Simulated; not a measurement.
Start from TiC in the rock salt structure (space group Fm-3m, No. 225; a = 4.333 Å; relaxed with 0.1 eV smearing). Axes: x, y, z lie along the cube axes.

All numbers come from PBE (plane waves to 420 eV, PAW, without spin-orbit coupling).

For the base:

The shortest interatomic distance comes out as 2.167 Å.

Modification: biaxial strain −2.50 %, plane normal [111], relaxed out of plane (Cartesian); in-plane vectors clamped, the third vector and the atoms free.

What does the calculation give for the shortest interatomic distance, energy relative to the base and in-plane stress after the change?

The shortest interatomic distance drops by 0.0252 Å (2.167 Å → 2.141 Å); the energy increases by 22 meV/atom; the mean in-plane stress (compression positive) is +14.6 GPa.

Whether these cells are dynamically stable was not tested. All final runs are without spin polarisation.

The program is a code for electronic structure.
